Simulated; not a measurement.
# SnSe (Pnma): band-edge transport data

Given:

```
CELL_PARAMETERS angstrom
     11.22624     0.00000     0.00000
      0.00000     4.11564     0.00000
      0.00000     0.00000     4.22705
ATOMIC_POSITIONS crystal
  Sn 0.61720 0.75000 0.43193
  Sn 0.38280 0.25000 0.56807
  Sn 0.88280 0.25000 0.93193
  Sn 0.11720 0.75000 0.06807
  Se 0.14053 0.25000 0.51847
  Se 0.85947 0.75000 0.48153
  Se 0.35947 0.75000 0.01847
  Se 0.64053 0.25000 0.98153
```

All values below come from r2SCAN, rigid bands (plane waves, PAW, scalar-relativistic). Condition of this run: functional r2SCAN on the same cell. Geometry: cell and atoms relaxed with PBEsol+d3bj.

- band gap = 0.30 eV
- electron conductivity mass (300 K, dilute) = 0.056 (x), 0.73 (y), 2.1 (z) mₑ
- effective density of states N_c (300 K) = 1.1e19 cm⁻³
- density-of-states mass, electrons = 0.59 mₑ
- Seebeck coefficient, n-type 1e19 cm⁻³, 300 K = -219 μV/K
- best n-type power factor at 300 K for τ = 10 fs (best axis; densities from 1e16 to 1e21 cm⁻³ tried, whether or not they can be reached) = 21 μW/(cm·K²) at 3e19 cm⁻³

Rigid bands; masses and Seebeck coefficients take one relaxation time τ for all states and one kind of carrier; polarons and phonon drag are left out. Spin-orbit coupling is left out. Geometry: cell and atoms relaxed with PBEsol+D3(BJ).

PBEsol with a dispersion correction tends to overbind, so the cell can be several per cent short, in bad cases over ten, which usually narrows a gap: SnSe (Pnma).
